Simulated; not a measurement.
Base system: BAs in the zinc blende structure (space group F-43m, No. 216; a = 4.809 Å). Axes: x, y, z lie along the cube axes.

Calculations: PBE (plane waves to 420 eV, PAW, without spin-orbit coupling).

Strains are applied to the cell and any free atomic positions relax; under biaxial strain the out-of-plane vector relaxes too.

One change was made to it. Results:

The energy goes up by 17 meV/atom; the pressure (mean of the normal stresses, compression positive) goes from zero to 5.52 GPa; the smallest direct gap decreases by 0.15 eV, from 3.26 eV to 3.11 eV.

Question: Which change produced these results?
(A) biaxial strain −3.00 %, plane normal [001], relaxed out of plane
(B) biaxial strain −2.50 %, plane normal [001], relaxed out of plane
(C) biaxial strain −1.00 %, plane normal [001], relaxed out of plane

Answer: B, biaxial strain −2.50 %, plane normal [001], relaxed out of plane. For comparison, the energy relative to the base in the other runs: biaxial strain −1.00 %, plane normal [001], relaxed out of plane gives +2.7 meV/atom; biaxial strain −3.00 %, plane normal [001], relaxed out of plane gives +25 meV/atom.

Whether these cells are dynamically stable was not tested.

The program is a quantum-chemistry and plane-wave code.
